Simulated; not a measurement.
The starting structures come from a database of crystals and need not be the phases stable at ambient conditions.

By PBEsol, the system below comes out a metal.

A figure of merit of an interconnect metal is its ballistic conductance per area.

Given:

```
Zr2Si
1.0
    5.31468     0.00000     0.00000
   -2.65734     4.68064     0.00000
    2.65734     0.00000     4.68064
Zr Si
4 2
Direct
  0.34201   0.50000   0.81598
  0.65799   0.50000   0.18402
  0.15799   0.81598   0.50000
  0.84201   0.18402   0.50000
  0.25000   0.00000   0.00000
  0.75000   0.00000   0.00000
```

The cell is taken as given; by PBEsol it stands under a pressure of -3.7 GPa.

The current flows along the normal of the first two printed cell vectors, the (110) plane of the conventional cell. No spin-orbit coupling; the value is a mean over 0.1 eV about the Fermi level.

Compute, with PBEsol, the ballistic conductance per area.

0.31 × 10¹⁵ S/m² for both spins.
